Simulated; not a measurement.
Start from KCl in the rock salt structure (space group Fm-3m, No. 225; a = 6.2427 Å). Axes: x, y, z lie along the cube axes.

All numbers come from plane-wave PAW DFT at the PBEsol level (unnamed code 420 eV), scalar-relativistic without spin-orbit coupling.

Strains are applied to the cell and any free atomic positions relax; under biaxial strain the out-of-plane vector relaxes too.

One change was made to it. Results:

```tsv
quantity	base	after
valence-band top at Γ (three highest levels, from the VBM)	0.00, 0.00, 0.00 eV	0.00, 0.00, -0.11 eV
pressure (mean of the normal stresses, compression positive)	0.01 GPa	0.48 GPa
```

Name the change that was made.
A. biaxial strain +2.50 %, plane normal [111], relaxed out of plane
B. biaxial strain −0.42 %, plane normal [111], relaxed out of plane
C. biaxial strain −2.50 %, plane normal [111], relaxed out of plane
D. biaxial strain +1.67 %, plane normal [111], relaxed out of plane

C, biaxial strain −2.50 %, plane normal [111], relaxed out of plane. For comparison, the valence-band top at Γ in the other runs: biaxial strain +1.67 %, plane normal [111], relaxed out of plane gives 0.00, -0.06, -0.06 eV; biaxial strain −0.42 %, plane normal [111], relaxed out of plane gives 0.00, 0.00, -0.02 eV; biaxial strain +2.50 %, plane normal [111], relaxed out of plane gives 0.00, -0.09, -0.09 eV.

The levels and masses belong to the bands next to the band gap. No phonon test of stability was made.
